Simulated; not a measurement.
Step 4 of the relaxation of Pb on the Al site + N vacancy in wurtzite AlN, charge +2: positions (Å) and forces (eV/Å). These are PBE, PAW (plane waves to 420 eV) values and carry that method's errors. 2×2×2 shifted k-points, no spin polarisation. The relaxation began from the geometry relaxed at the charge before, with small random moves.

```
95
Lattice="9.3908 0.0000 0.0000 0.0000 10.8435 0.0000 0.0000 0.0000 10.0363" Properties=species:S:1:pos:R:3:forces:R:3 pbc="T T T"
Pb     0.0014     2.1969     4.8867    0.0002    0.2307   -0.0895
Al     0.0015     3.5856     1.9247   -0.0025    0.1763    0.0498
Al     1.6028     0.8601     2.4426   -0.0165    0.0149    0.1030
Al     1.7695     4.6288     5.1191   -0.0516   -0.0164   -0.0555
N      0.0023     1.7513     1.8807   -0.0070   -0.0777   -0.0774
N      1.6620     0.8560     4.3532    0.0921   -0.0511   -0.0169
N      1.5865     4.5147     1.9111    0.0586    0.0189   -0.0743
Al     0.0006     1.7235     9.9646    0.0140   -0.1572   -0.0068
Al     0.0012     3.6416     7.6453   -0.0002   -0.1571   -0.1508
Al     1.5957     0.8754     7.5444   -0.1417    0.0774   -0.0564
Al     1.6317     4.5519    10.0093    0.1235    0.0921    0.0860
N      0.0007     1.8281     7.1147    0.0239    0.0574    0.2135
N      0.0010     3.6272     9.5898    0.0025   -0.0511    0.0328
N      1.5887     0.8738     9.4478    0.0406    0.0209   -0.0204
N      1.5592     4.5168     6.9669   -0.0455   -0.0099    0.0891
Al     0.0009     7.2409     5.0257    0.0008   -0.0744   -0.0046
Al     0.0011     9.0238     2.4982    0.0008    0.0162   -0.0030
Al     1.5660     6.3309     2.4948   -0.0042   -0.0984    0.0120
Al     1.5658     9.9191     5.0108   -0.0108    0.0554   -0.0284
N      0.0006     7.2111     1.9118    0.0077    0.0209    0.0161
N      0.0011     9.0267     4.4136    0.0036    0.0019   -0.0152
N      1.5588     6.3152     4.4171   -0.0007    0.0044    0.0256
N      1.5696     9.9056     1.8938   -0.0123   -0.0117   -0.0188
Al     0.0012     7.2332    10.0356   -0.0032   -0.0065    0.0294
Al     0.0009     9.0434     7.5189   -0.0015    0.0282   -0.0080
Al     1.5666     6.3603     7.5442    0.0116    0.0256   -0.0197
Al     1.5742     9.9034    10.0243    0.0046    0.0290    0.0018
N      0.0006     7.2297     6.9292    0.0097   -0.0294    0.0067
N      0.0009     9.0260     9.4267    0.0015   -0.0143    0.0085
N      1.5719     6.3337     9.4427   -0.0355    0.0048   -0.0563
N      1.5669     9.9381     6.9168    0.0082   -0.0441    0.0208
Al     3.1695     1.7770     5.0164   -0.0577   -0.0396   -0.0182
Al     3.1424     3.5899     2.4940   -0.0311    0.0465   -0.0176
Al     4.6969     0.8855     2.4882    0.0015   -0.0152   -0.0029
Al     4.6950     4.5191     5.0161    0.0207   -0.0002   -0.0306
N      3.1415     1.8038     1.8903    0.0163   -0.0171    0.0129
N      3.1350     3.5953     4.4192   -0.0159    0.0322    0.0057
N      4.6975     0.8876     4.4015   -0.0142    0.0176   -0.0092
N      4.6968     4.5047     1.9154   -0.0024   -0.0191    0.0147
Al     3.1460     1.7923    10.0246   -0.0113   -0.0287    0.0051
Al     3.1512     3.5886     7.5385    0.0420   -0.0123   -0.0043
Al     4.6970     0.8849     7.5164    0.0058   -0.0237    0.0062
Al     4.6961     4.5153    10.0373    0.0057    0.0203    0.0392
N      3.1319     1.8006     6.9197    0.0229    0.0027    0.0253
N      3.1415     3.6047     9.4350   -0.0057   -0.0344   -0.0507
N      4.6964     0.8930     9.4216   -0.0015    0.0047   -0.0036
N      4.6963     4.5102     6.9194    0.0045   -0.0296    0.0134
Al     3.1495     7.2466     5.0124    0.0071    0.0118   -0.0146
Al     3.1375     9.0221     2.4949   -0.0060   -0.0118    0.0003
Al     4.6963     6.3150     2.4972    0.0042    0.0025    0.0085
Al     4.6966     9.9285     5.0036    0.0025   -0.0173   -0.0249
N      3.1328     7.2118     1.9092   -0.0037    0.0114    0.0067
N      3.1314     9.0261     4.4082    0.0061    0.0002    0.0105
N      4.6967     6.3117     4.4167   -0.0048   -0.0171    0.0174
N      4.6966     9.9278     1.8995   -0.0036    0.0103   -0.0200
Al     3.1456     7.2330    10.0315   -0.0009   -0.0016    0.0330
Al     3.1348     9.0327     7.5136    0.0118   -0.0181    0.0005
Al     4.6962     6.3213     7.5259    0.0053    0.0124   -0.0026
Al     4.6963     9.9302    10.0202   -0.0017   -0.0056    0.0194
N      3.1318     7.2170     6.9188   -0.0068    0.0217    0.0011
N      3.1379     9.0230     9.4234    0.0046   -0.0032   -0.0124
N      4.6966     6.3115     9.4357   -0.0053   -0.0054   -0.0057
N      4.6962     9.9311     6.9122   -0.0018    0.0139    0.0151
Al     6.2240     1.7783     5.0155    0.0746   -0.0380   -0.0082
Al     6.2514     3.5896     2.4941    0.0291    0.0587   -0.0179
Al     7.7916     0.8603     2.4405    0.0190    0.0183    0.1328
Al     7.6198     4.6325     5.1211    0.0586   -0.0365   -0.0513
N      6.2527     1.8039     1.8908   -0.0254   -0.0215    0.0021
N      6.2579     3.5970     4.4191    0.0028    0.0221    0.0085
N      7.7325     0.8572     4.3530   -0.0985   -0.0491   -0.0346
N      7.8070     4.5144     1.9104   -0.0580    0.0209   -0.0642
Al     6.2463     1.7916    10.0247    0.0159   -0.0159    0.0151
Al     6.2413     3.5876     7.5402   -0.0369    0.0063   -0.0228
Al     7.7988     0.8765     7.5449    0.1201    0.0639   -0.0544
Al     7.7616     4.5526    10.0094   -0.1324    0.0827    0.0816
N      6.2631     1.8012     6.9191   -0.0478   -0.0069    0.0322
N      6.2513     3.6045     9.4358    0.0065   -0.0327   -0.0492
N      7.8039     0.8739     9.4488   -0.0428    0.0155   -0.0309
N      7.8340     4.5170     6.9683    0.0332   -0.0062    0.0795
Al     6.2430     7.2486     5.0130   -0.0052    0.0036   -0.0273
Al     6.2554     9.0225     2.4950    0.0163   -0.0132    0.0009
Al     7.8264     6.3305     2.4945    0.0030   -0.0955    0.0152
Al     7.8281     9.9208     5.0110    0.0069    0.0477   -0.0296
N      6.2599     7.2121     1.9097    0.0005    0.0121    0.0007
N      6.2627     9.0278     4.4082   -0.0135   -0.0071    0.0141
N      7.8335     6.3165     4.4169   -0.0006    0.0079    0.0268
N      7.8239     9.9058     1.8934    0.0041   -0.0167   -0.0193
Al     6.2468     7.2332    10.0317    0.0079   -0.0018    0.0344
Al     6.2575     9.0336     7.5131   -0.0001   -0.0216    0.0050
Al     7.8262     6.3610     7.5443   -0.0172    0.0205   -0.0083
Al     7.8181     9.9030    10.0241   -0.0008    0.0305    0.0007
N      6.2611     7.2176     6.9186    0.0004    0.0204    0.0059
N      6.2544     9.0230     9.4231   -0.0020   -0.0015   -0.0119
N      7.8208     6.3342     9.4430    0.0342    0.0060   -0.0589
N      7.8262     9.9395     6.9170   -0.0095   -0.0569    0.0233
```

The cell's energy here lies 0.017 eV above the relaxed end, reached after 7 steps.
